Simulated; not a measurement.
Base system: HgTe in the zinc blende structure (space group F-43m, No. 216; a = 6.573 Å).

Calculations: r2SCAN, no spin-orbit coupling.

For the base:

| Item | Value |
|---|---|
| Band gap | zero |
| Volume per atom | 35.49 Å³ |

Perturbation: every Hg is replaced by Cd, then cell and atoms are relaxed.

### Question
Estimate the effect on the electron mass.

### Answer
The electron mass comes out as 0.090 mₑ (at Γ).

### Question
Predict the new band gap.

### Answer
The band gap changes from zero to 1.17 eV.

### Question
Estimate the effect on the volume per atom.

### Answer
The volume per atom shrinks by 0.25 Å³ to 35.24 Å³.

Spin-orbit coupling, missing from the scalar runs, can matter with Hg and Te. Effective masses come from finite differences of ±0.01 Å⁻¹. Stability against distortions was not tested. All final runs are without spin polarisation. The zero gap of HgTe is a property of the material: it is a semimetal with inverted bands, whose s-like level at Γ lies below the degenerate p-like levels at the Fermi level. The small change in volume has the wrong sign at this level: measured, CdTe has a slightly larger cell than HgTe.
